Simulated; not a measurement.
Base system: Be in the hcp (Mg type) structure (space group P6_3/mmc, No. 194; a = 2.2637 Å, c = 3.5639 Å).

The other end (x = 1) is Li in the hcp (Mg type) structure (space group P6_3/mmc, No. 194; a model cell): 21.00 Å³/atom, gap zero; this end may not be an ambient phase.

Computed with r2SCAN, no SOC.

Before the change:

The shortest interatomic distance is 4.176 bohr.

Now apply this change: Li replaces 37.5 % of the Be, ordered in a cell of 8 atoms (starting symmetry Amm2) and fully relaxed.

Tabulated Pauling electronegativity and covalent radius: Be 1.57, 0.96 Å; Li 0.98, 1.28 Å.

Starting cell:

```
CELL_PARAMETERS angstrom
      0.00000     0.00000    -4.18638
     -2.65910    -4.60570     0.00000
     -2.65910     4.60570     0.00000
ATOMIC_POSITIONS crystal
  Li 0.25000 0.83333 0.16667
  Be 0.25000 0.83333 0.66667
  Li 0.25000 0.33333 0.66667
  Be 0.25000 0.33333 0.16667
  Be 0.75000 0.66667 0.83333
  Li 0.75000 0.66667 0.33333
  Be 0.75000 0.16667 0.33333
  Be 0.75000 0.16667 0.83333
```

### Question
How does this affect the mixing energy, shortest interatomic distance and deviation of the volume from the linear?

### Answer
The mixing energy comes out as +0.26 eV/atom (to 0.01 eV only: unlike meshes or grids); the shortest interatomic distance increases by 0.032 bohr (4.176 bohr → 4.208 bohr); the deviation of the volume from the linear (Vegard-type) interpolation is -20.4 %.

Each cell is one ordered arrangement of few atoms, which overstates ordering effects compared with a random alloy. Stability against distortions was not tested. This is not the structure that Li has at room temperature and ambient pressure.
